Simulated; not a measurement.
# Response to strain in AlP

The parent structure is AlP in the zinc blende structure (space group F-43m, No. 216).

```xyz
2
Lattice="0.0000 2.7393 2.7393 2.7393 0.0000 2.7393 2.7393 2.7393 0.0000" Properties=species:S:1:pos:R:3 pbc="T T T"
P      1.3697     1.3697     1.3697
Al     0.0000     0.0000     0.0000
```

Cartesian axes are those of the cell as printed.

Strains are applied to the cell and any free atomic positions relax; under biaxial strain the out-of-plane vector relaxes too.

The values are results of r2SCAN (PAW, spin-orbit coupling left out), not measurements.

Notes on the quantities. energy relative to the base: free energy F.

```tsv
case	energy relative to the base	band gap	space group
base	0 meV/atom	1.93 eV	F-43m (No. 216)
biaxial strain +1.86 %, plane normal [001], relaxed out of plane	+5.9 meV/atom	1.72 eV	I-4m2 (No. 119)
biaxial strain +0.78 %, plane normal [111], relaxed out of plane	+1.6 meV/atom	1.88 eV	R3m (No. 160)
uniaxial strain ε_yy = +2.12 %	[?]	[?]	I-4m2 (No. 119)
uniaxial strain ε_zz = +0.81 %	+0.6 meV/atom	1.91 eV	I-4m2 (No. 119)
tensor shear ε_xz = −1.01 %	+1.8 meV/atom	1.81 eV	Imm2 (No. 44)
```

Task: What belongs in the blanks?

Result: 
- uniaxial strain ε_yy = +2.12 %, energy relative to the base: +3.9 meV/atom
- uniaxial strain ε_yy = +2.12 %, band gap: 1.89 eV

Gaps are Kohn–Sham eigenvalue differences; semilocal functionals usually give less than the measured gap. Stability against distortions was not tested.
